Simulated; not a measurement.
Consider SrTiO3 in the cubic perovskite structure (space group Pm-3m, No. 221; a = 3.9365 Å). Axes: x, y, z lie along the cube axes.

(Cell as relaxed with PBE.)

Levels (PAW, earlier PAW set): PBE (420 eV, without spin-orbit coupling); r2SCAN (500 eV, without spin-orbit coupling).

Each level relaxes its own structure.

```json
[
 {"base": "volume per atom", "PBE": "12.20 Å³", "r2SCAN": "11.93 Å³"},
 {"base": "lattice parameter a", "PBE": "3.936 Å", "r2SCAN": "3.908 Å"},
 {"base": "band gap", "PBE": "1.85 eV", "r2SCAN": "2.27 eV"}
]
```

Perturbation: uniaxial stress, 8 GPa compression along x; all other stress components relax to zero.

```tsv
quantity	PBE	r2SCAN
secant Young's modulus along x	310 GPa	___
band gap	1.82 eV	___
mean lateral Poisson ratio	0.25	___
energy relative to the base (free energy F)	+7.7 meV/atom	___
```

Q: Predict the r2SCAN column.

A: 
- secant Young's modulus along x, r2SCAN: 340 GPa
- band gap, r2SCAN: 2.25 eV
- mean lateral Poisson ratio, r2SCAN: 0.24
- energy relative to the base (free energy F), r2SCAN: +6.8 meV/atom

PBE's secant Young's modulus along x lies 34.0 GPa below r2SCAN's; PBE's band gap lies 0.43 eV below r2SCAN's; PBE's energy relative to the base lies 0.9 meV/atom above r2SCAN's. Neither level is exact; r2SCAN is the comparison here, not a measurement.

Load acts through the strain it causes; cell and atoms are relaxed under it. Stability under load was not tested beyond the relaxation. The final runs are not spin-polarised. Many cubic perovskites are stable only at high temperature; tilts and polar distortions were not tested.
